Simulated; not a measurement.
The reference is BaH₂ (space group P-3m1, No. 164; a = 4.036 Å, c = 3.459 Å). Axes: x lies along a and z along c of the hexagonal cell.

Computed with plane-wave PAW DFT at the PBE-D3(BJ) level (unnamed code 420 eV), without spin-orbit coupling.

Before the change:

The width of the top valence band is 3.01 eV.

The change: tensile biaxial strain of 2.96 % in the plane normal to [001], as in epitaxy on a mismatched substrate; the out-of-plane cell vector and the atoms relax.

### Question
Predict the new width of the top valence band and ratio −ε⊥/ε∥.

### Answer
The width of the top valence band shrinks by 0.55 eV, from 3.01 eV to 2.46 eV; the ratio −ε⊥/ε∥ comes out as -1.25.

Relaxations keep the symmetry of their start, so a distortion to a lower symmetry or another phase is not found. The base is a generated model structure; BaH2 need not exist in this form.
